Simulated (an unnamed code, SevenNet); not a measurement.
For cubic perovskite LaAlO3 (cubic high-temperature phase), the machine-learned potential SevenNet-0 (trained on PBE and PBE+U data) gives:

lattice parameter a: 3.811 Å
elastic constant C11: 311 GPa
elastic constant C44: 120 GPa
polycrystal shear modulus: 108 GPa

### Question
What does r²SCAN (unnamed code, plane waves, PAW) give for the same quantities?

### Answer

- lattice constant a: 3.787 Å (shrinks by 0.6 %)
- elastic constant C11: 362 GPa (increases by 16 %)
- elastic constant C44: 169 GPa (grows by 41 %)
- Voigt–Reuss–Hill shear modulus: 144 GPa (grows by 33 %)

Changes are worked out from the printed values.

Unless a cell is named, each level is at its own relaxed cell (SevenNet-0 11.07, r²SCAN 10.86 Å³/atom).

Caveats: the relaxation could not lower the start's symmetry, so the cell can be a saddle point above a distorted one (SevenNet-0, r²SCAN). The unnamed code's density-functional and Hartree–Fock values are scalar-relativistic unless marked +SOC, with PAW data made under PBE.
